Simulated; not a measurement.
Base system: BeSe in the zinc blende structure (space group F-43m, No. 216; a = 5.129 Å).

Modification: cell and atoms relaxed at a pressure of 1.5 GPa.

Levels (PAW): PBEsol (420 eV, scalar-relativistic without spin-orbit coupling); r2SCAN (500 eV, without spin-orbit coupling); HSE06 (420 eV, spin-orbit coupling left out).

At the geometry relaxed with PBEsol, these levels gave the following band gaps, in shuffled order: (a) 3.40 eV, (b) 2.43 eV, (c) 3.04 eV.

### Question
Match each gap to its level.

### Answer
(a) HSE06; (b) PBEsol; (c) r2SCAN.

Single points use the geometry relaxed with PBEsol. HSE06 gaps are upper bounds (no full band path). Load acts through the strain it causes; cell and atoms are relaxed under it. Stability against distortions was not tested.
